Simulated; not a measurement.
# What a tighter setting buys: kpoints.mp_grid.grid, the (001) slab of NaI (cut from a parent of space group no. 225; 8 atoms in the cell)

Cell: a = 4.5186 Å, b = 6.3903 Å, c = 25.6560 Å, α = 90.00°, β = 90.00°, γ = 135.00°.

Method of the run: PBE (plane waves, PAW).

Base settings: kpoints.mp_grid.grid = 7 7 1; hamiltonian.xc = pbe; hamiltonian.pseudopotentials = {kind: paw} (the program's default PAW files); scf.occupations.method = fermi_dirac; scf.occupations.width = 0.1 eV.

Misses are taken against the tightest run, 25 25 1, which need not be fully converged itself. The energy is the free energy per atom.

The count of work is k-points × plane waves × bands × iterations; it is no time, and leaves out set-up, grids and terms that scale otherwise. Core times come from one kind of shared machine and are given to one figure; runs under 30 s give none.

The starting cell comes from a database of computed structures (which also holds hypothetical and non-ambient phases and stackings), without a prior relaxation at this level. The slab is cut from that crystal, and its faces are unrelaxed. Its lattice was rescaled in the plane by a random factor within 2.5 % of one. Spin polarisation is off, though cut faces can carry moments; a gap of a slab can lie between surface states.

The runs (kpoints.mp_grid.grid): 1 1 1 | 2 2 1 | 3 3 1 | 4 4 1 | 5 5 1 | 6 6 1 | 7 7 1 | 8 8 1 | 10 10 1 | 11 11 1 | 14 14 1 | 16 16 1 | 20 20 1 | 25 25 1.

Which is the coarsest setting among those run that, with all tighter ones, holds the energy within 2 meV/atom of the reference, and what does it save?

4 4 1, off by 1.3 meV/atom; it needs 0.075 of the reference's count of work.

Which is the coarsest setting among those run that, with all tighter ones, holds the energy within 1 meV/atom of the reference, and what does it save?

5 5 1, off by 0.20 meV/atom; it needs 0.075 of the reference's count of work.

What does the step from 2 2 1 to 4 4 1 buy?

It takes the miss in the energy from 80 to 1.3 meV/atom, for 2.3 times the count of work.

```csv
kpoints.mp_grid.grid,energy less reference (meV/atom),largest difference in the force on any atom (eV/Å),count of work / reference,core time / reference (rough)
1 1 1,924.60,0.138,0.013,–
2 2 1,80.19,0.073,0.033,–
3 3 1,8.92,0.007,0.033,–
4 4 1,1.27,0.001,0.075,–
5 5 1,0.20,0.000,0.075,–
6 6 1,0.04,0.000,0.11,–
7 7 1,0.01,0.000,0.11,–
8 8 1,0.00,0.000,0.16,0.3
10 10 1,0.00,0.000,0.23,0.3
11 11 1,0.00,0.000,0.23,0.4
14 14 1,0.00,0.000,0.40,0.5
16 16 1,0.00,0.000,0.49,0.7
20 20 1,0.00,0.000,0.83,1
25 25 1,0.00,0.000,1.0,1
```

Keys are those of the program.
